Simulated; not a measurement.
A 97-atom cell of Si interstitial started as a split pair with Si in 4H silicon carbide, charge +2, off equilibrium (a step of a relaxation). Method: PBE, PAW (plane waves to 420 eV). 2×2×2 shifted k-points, no spin polarisation. The relaxation began from the geometry relaxed at the charge before, with small random moves. Other starts of this defect can end lower.

```
97
Lattice="9.282 0.000 0.000 0.000 10.718 0.000 0.000 0.000 10.129" Properties=species:S:1:pos:R:3 pbc="T T T"
Si    -0.125    -0.099     5.176
Si    -0.013    -0.001    10.082
Si    -0.030     3.590     7.598
Si     1.543     0.893     7.588
Si     1.548     2.814     5.156
Si     1.553     2.686    10.069
Si     1.519     4.477     2.518
C      0.004     0.009     1.901
C     -0.021    -0.010     7.017
C     -0.024     1.802     4.513
C     -0.027     3.579     9.501
C      1.546     0.906     9.498
C      1.521     2.697     1.887
C      1.539     2.698     7.006
C      1.533     4.494     4.428
Si    -0.036     5.377     5.063
Si    -0.019     5.370    10.117
Si    -0.021     7.140     2.524
Si    -0.018     8.908     7.614
Si     1.532     6.251     7.589
Si     1.519     8.005     5.079
Si     1.542     8.022    10.102
Si     1.620     9.721     2.428
C     -0.016     5.364     1.897
C     -0.024     5.368     6.955
C     -0.025     7.160     4.429
C     -0.014     8.924     9.512
C      1.530     6.244     9.489
C      1.538     7.986     1.866
C      1.526     8.042     6.965
C      1.523     9.868     4.418
Si     3.132    -0.024     5.103
Si     3.114    -0.013    10.093
Si     3.163     1.782     2.459
Si     3.093     3.595     7.602
Si     4.637     0.903     7.595
Si     4.635     2.720     5.072
Si     4.630     2.690    10.096
Si     4.625     4.485     2.519
C      3.159    -0.046     1.827
C      3.089     0.000     6.971
C      3.059     1.794     4.419
C      3.081     3.582     9.499
C      4.645     0.907     9.484
C      4.633     2.711     1.862
C      4.620     2.689     6.953
C      4.620     4.480     4.424
Si     3.085     5.387     5.063
Si     3.077     5.366    10.124
Si     3.094     7.125     2.526
Si     3.083     8.924     7.592
Si     4.626     6.264     7.592
Si     4.631     8.040     5.064
Si     4.625     8.041    10.122
Si     4.661     9.805     2.513
C      3.075     5.351     1.887
C      3.078     5.370     6.954
C      3.073     7.164     4.427
C      3.076     8.925     9.483
C      4.617     6.263     9.496
C      4.629     8.030     1.891
C      4.629     8.045     6.955
C      4.637     9.820     4.420
Si     6.157     0.016     5.065
Si     6.180     0.002    10.130
Si     6.141     1.776     2.531
Si     6.162     3.596     7.566
Si     7.704     0.902     7.600
Si     7.706     2.699     5.054
Si     7.671     2.730    10.045
Si     7.691     4.527     2.530
C      6.184     0.003     1.888
C      6.172     0.009     6.955
C      6.166     1.784     4.412
C      6.139     3.608     9.454
C      7.721     0.896     9.512
C      7.582     2.767     1.807
C      7.715     2.681     6.958
C      7.720     4.465     4.419
Si     6.160     5.375     5.060
Si     6.163     5.383    10.114
Si     6.171     7.155     2.523
Si     6.169     8.935     7.600
Si     7.713     6.260     7.598
Si     7.702     8.019     5.072
Si     7.716     8.047    10.129
Si     7.718     9.813     2.543
C      6.157     5.385     1.885
C      6.169     5.376     6.951
C      6.168     7.148     4.426
C      6.173     8.941     9.499
C      7.719     6.262     9.502
C      7.724     8.047     1.897
C      7.716     8.045     6.965
C      7.703     9.822     4.433
Si     1.325     0.957     3.563
Si    -0.179     1.910     2.184
```

Which atoms (counted from 1) feel the largest forces, and how much energy is released by the end of this relaxation?


```tsv
atom	Fx	Fy	Fz	size (eV/Å)
C10	0.58	-0.55	-0.82	1.14
Si96	0.41	-0.10	0.92	1.01
Si34	-0.74	-0.10	-0.42	0.86
C13	0.11	0.31	-0.73	0.80
Si97	0.35	-0.32	0.61	0.77
```
Relaxation lowers the energy by 0.82 eV.
